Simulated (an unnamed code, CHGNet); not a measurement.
Equilibrium lattice constant a of spinel CdAl2O4 at several levels of theory

No measured value is used here.

```json
[
 {"level (code)": "CHGNet 0.3.0", "value (Å)": "8.469"},
 {"level (code)": "LDA (unnamed code)", "value (Å)": "8.295"},
 {"level (code)": "PBE (unnamed code)", "value (Å)": "8.465"},
 {"level (code)": "r²SCAN (unnamed code)", "value (Å)": "?"}
]
```

Task: What belongs in the gaps?

Result: 
- r²SCAN (unnamed code), value (Å): 8.375

Cutoffs differ between the levels. The unnamed code's density-functional and Hartree–Fock values are scalar-relativistic unless marked +SOC, with PAW data made under PBE.

Machine-learned potentials (CHGNet 0.3.0) are trained on DFT data: a solid inside that data is no test of them.
